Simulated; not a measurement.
Defect: interstitial Na in silicon, charge state +1. Calculation: PBE, PAW (plane waves to 420 eV).

216-site cell at the relaxed PBE lattice, one k-point at (0.250, 0.250, 0.250), smearing 0.01 eV, spin-restricted, no finite-size correction. Static, classical nuclei. The charge state is imposed; whether it is stable for some Fermi level was not computed. Sites that were not tried may lie lower.

Barriers: single points on a 2×2×2 k-point mesh shifted by half a step at the bands' geometries.

Relaxed starting cell (atoms counted from 1):

```xyz
217
Lattice="16.4100 0.0000 0.0000 0.0000 16.4100 0.0000 0.0000 0.0000 16.4100" Properties=species:S:1:pos:R:3 pbc="T T T"
Si    -0.0018     0.0022     2.7931
Si    -0.0030    -0.0005     8.2038
Si    -0.0021    -0.0009    13.6148
Si    -0.0037     5.4823     2.7390
Si    -0.0021     5.4739     8.2041
Si    -0.0018     5.4810    13.6691
Si    -0.0003    10.9290     2.7375
Si    -0.0024    10.9360     8.2033
Si    -0.0051    10.9276    13.6680
Si     5.4798    -0.0014     2.7383
Si     5.4719    -0.0003     8.2043
Si     5.4780     0.0014    13.6701
Si     5.4692     5.4718     2.7354
Si     5.4696     5.4715     8.2029
Si     5.4808     5.4825    13.6682
Si     5.4808    10.9270     2.7396
Si     5.4693    10.9380     8.2048
Si     5.4690    10.9384    13.6727
Si    10.9259     0.0013     2.7388
Si    10.9339    -0.0001     8.2037
Si    10.9252    -0.0022    13.6677
Si    10.9266     5.4817     2.7385
Si    10.9364     5.4713     8.2047
Si    10.9364     5.4711    13.6730
Si    10.9360    10.9382     2.7344
Si    10.9355    10.9374     8.2017
Si    10.9253    10.9275    13.6679
Si     1.3792     4.1248     1.3808
Si     1.3688     4.1085     6.8416
Si     1.3590     4.1256    12.2855
Si     1.3672     9.5672     1.3671
Si     1.3663     9.5677     6.8424
Si     1.3681     9.5689    12.3014
Si     1.4526    14.9546     1.4565
Si     1.3673    15.0420     6.8420
Si     1.3771    15.0296    12.2854
Si     6.8396     4.1086     1.3698
Si     6.8369     4.1048     6.8378
Si     6.8393     4.1055    12.3041
Si     6.8416     9.5672     1.3671
Si     6.8367     9.5723     6.8375
Si     6.8362     9.5724    12.3051
Si     6.8413    15.0417     1.3679
Si     6.8414    15.0436     6.8423
Si     6.8386    15.0405    12.3026
Si    12.2843     4.1244     1.3594
Si    12.3044     4.1051     6.8400
Si    12.3031     4.1050    12.3045
Si    12.3005     9.5688     1.3691
Si    12.3046     9.5724     6.8367
Si    12.3035     9.5692    12.3041
Si    12.2843    15.0313     1.3774
Si    12.3003    15.0405     6.8408
Si    12.2829    15.0500    12.2840
Si    -0.0007     2.7941     0.0015
Si    -0.0035     2.7403     5.4817
Si    -0.0005     2.7398    10.9279
Si    -0.0030     8.2043    -0.0018
Si    -0.0021     8.2059     5.4719
Si    -0.0032     8.2045    10.9355
Si    -0.0039    13.6170    -0.0019
Si    -0.0005    13.6698     5.4802
Si    -0.0043    13.6692    10.9261
Si     5.4793     2.7399    -0.0030
Si     5.4693     2.7362     5.4711
Si     5.4807     2.7397    10.9263
Si     5.4712     8.2054    -0.0008
Si     5.4696     8.2035     5.4709
Si     5.4694     8.2063    10.9367
Si     5.4788    13.6701     0.0004
Si     5.4804    13.6695     5.4813
Si     5.4684    13.6738    10.9379
Si    10.9258     2.7398     0.0007
Si    10.9265     2.7398     5.4805
Si    10.9363     2.7359    10.9375
Si    10.9335     8.2052    -0.0017
Si    10.9360     8.2057     5.4703
Si    10.9356     8.2031    10.9367
Si    10.9250    13.6689    -0.0030
Si    10.9361    13.6740     5.4699
Si    10.9252    13.6691    10.9259
Si     1.3787     1.3819     4.1237
Si     1.3669     1.3688     9.5665
Si     1.4529     1.4556    14.9546
Si     1.3685     6.8427     4.1072
Si     1.3663     6.8433     9.5677
Si     1.3674     6.8425    15.0405
Si     1.3593    12.2845     4.1250
Si     1.3677    12.3024     9.5674
Si     1.3761    12.2870    15.0288
Si     6.8398     1.3712     4.1075
Si     6.8417     1.3683     9.5663
Si     6.8409     1.3698    15.0401
Si     6.8369     6.8385     4.1041
Si     6.8367     6.8386     9.5712
Si     6.8412     6.8440    15.0421
Si     6.8394    12.3058     4.1044
Si     6.8358    12.3063     9.5717
Si     6.8393    12.3028    15.0396
Si    12.2838     1.3603     4.1237
Si    12.3001     1.3705     9.5677
Si    12.2822     1.3804    15.0283
Si    12.3043     6.8410     4.1043
Si    12.3045     6.8377     9.5717
Si    12.3002     6.8423    15.0395
Si    12.3023    12.3054     4.1043
Si    12.3033    12.3053     9.5675
Si    12.2828    12.2858    15.0487
Si     2.7894     0.0008     0.0010
Si     2.7384    -0.0009     5.4809
Si     2.7377     0.0012    10.9279
Si     2.7384     5.4816    -0.0021
Si     2.7333     5.4717     5.4707
Si     2.7378     5.4815    10.9272
Si     2.7373    10.9291     0.0001
Si     2.7385    10.9270     5.4814
Si     2.7329    10.9387    10.9373
Si     8.2025     0.0000    -0.0018
Si     8.2029    -0.0004     5.4718
Si     8.2017    -0.0002    10.9358
Si     8.2028     5.4735    -0.0014
Si     8.2020     5.4715     5.4707
Si     8.2042     5.4715    10.9366
Si     8.2018    10.9365    -0.0010
Si     8.2039    10.9377     5.4703
Si     8.2011    10.9377    10.9365
Si    13.6132     0.0006    -0.0032
Si    13.6678     0.0012     5.4807
Si    13.6671    -0.0018    10.9263
Si    13.6669     5.4819     0.0000
Si    13.6685     5.4822     5.4808
Si    13.6720     5.4707    10.9379
Si    13.6674    10.9278    -0.0038
Si    13.6717    10.9388     5.4694
Si    13.6667    10.9267    10.9252
Si     4.1044     4.1070     4.1061
Si     4.1034     4.1053     9.5693
Si     4.1242     4.1270    15.0488
Si     4.1035     9.5693     4.1042
Si     4.1023     9.5729     9.5715
Si     4.1056     9.5688    15.0392
Si     4.1247    15.0513     4.1254
Si     4.1059    15.0407     9.5676
Si     4.1201    15.0314    15.0314
Si     9.5683     4.1053     4.1043
Si     9.5708     4.1045     9.5713
Si     9.5664     4.1079    15.0397
Si     9.5708     9.5724     4.1037
Si     9.5702     9.5719     9.5710
Si     9.5653     9.5686    15.0422
Si     9.5666    15.0405     4.1067
Si     9.5651    15.0434     9.5671
Si     9.5650    15.0412    15.0400
Si    15.0497     4.1253     4.1245
Si    15.0387     4.1082     9.5678
Si    15.0293     4.1229    15.0316
Si    15.0385     9.5696     4.1060
Si    15.0414     9.5674     9.5663
Si    15.0390     9.5670    15.0398
Si    15.0291    15.0312     4.1220
Si    15.0386    15.0411     9.5664
Si    14.9504    14.9535    14.9506
Si     2.7368     2.7389     2.7377
Si     2.7351     2.7373     8.2041
Si     2.8013     2.8014    13.6068
Si     2.7349     8.2045     2.7363
Si     2.7351     8.2047     8.2043
Si     2.7342     8.2056    13.6713
Si     2.8019    13.6068     2.8018
Si     2.7346    13.6725     8.2046
Si     2.7356    13.6724    13.6715
Si     8.2021     2.7376     2.7363
Si     8.2035     2.7376     8.2035
Si     8.2035     2.7374    13.6709
Si     8.2032     8.2044     2.7368
Si     8.2026     8.2046     8.2035
Si     8.2032     8.2052    13.6708
Si     8.2033    13.6723     2.7361
Si     8.2027    13.6719     8.2039
Si     8.2013    13.6720    13.6712
Si    13.6063     2.8029     2.8023
Si    13.6706     2.7372     8.2047
Si    13.6704     2.7373    13.6720
Si    13.6702     8.2055     2.7358
Si    13.6696     8.2046     8.2035
Si    13.6694     8.2036    13.6710
Si    13.6691    13.6726     2.7366
Si    13.6702    13.6721     8.2023
Si    13.6046    13.6051    13.6035
Si     4.1213     1.3812     1.3800
Si     4.1065     1.3708     6.8421
Si     4.1242     1.3613    12.2836
Si     4.1064     6.8426     1.3694
Si     4.1028     6.8385     6.8378
Si     4.1032     6.8418    12.3046
Si     4.1250    12.2838     1.3602
Si     4.1030    12.3060     6.8404
Si     4.1027    12.3046    12.3043
Si     9.5650     1.3694     1.3686
Si     9.5660     1.3680     6.8414
Si     9.5659     1.3702    12.3011
Si     9.5662     6.8427     1.3672
Si     9.5707     6.8385     6.8378
Si     9.5704     6.8378    12.3051
Si     9.5660    12.3024     1.3695
Si     9.5702    12.3062     6.8370
Si     9.5671    12.3055    12.3042
Si    14.9528     1.4567     1.4549
Si    15.0393     1.3695     6.8422
Si    15.0281     1.3794    12.2858
Si    15.0393     6.8430     1.3682
Si    15.0418     6.8436     6.8418
Si    15.0386     6.8415    12.3022
Si    15.0275    12.2875     1.3785
Si    15.0386    12.3025     6.8405
Si    15.0475    12.2844    12.2828
Na    -0.0051    -0.0014    -0.0016
```
Cell charge +1.

End state 1 differs by these moves (Å; atoms that move under 0.08 Å are left out):

```csv
atom,element,Δx,Δy,Δz
3,Si,0.09,-0.09,-0.03
28,Si,0.06,0.05,0.05
34,Si,-0.08,0.09,-0.09
36,Si,0.06,-0.05,-0.05
48,Si,-0.07,0.07,-0.07
52,Si,-0.05,-0.06,0.06
55,Si,0.09,0.03,0.09
84,Si,-0.03,-0.09,0.09
127,Si,-0.03,-0.09,0.09
162,Si,0.09,0.03,0.09
165,Si,-0.05,-0.05,0.06
169,Si,-0.07,0.07,-0.07
181,Si,0.06,-0.06,-0.05
183,Si,-0.09,0.09,-0.08
189,Si,0.05,0.05,0.06
208,Si,0.09,-0.09,-0.03
217,Na,-1.36,1.37,-1.36
```

Task: What is the computed forward and backward barriers to end state 1 (PBE, PAW)?

Result: forward 1.09 eV, backward 1.09 eV; at the saddle point atom 217 has neighbours 6 Si at 2.48 Å. The program found a first-order saddle point.
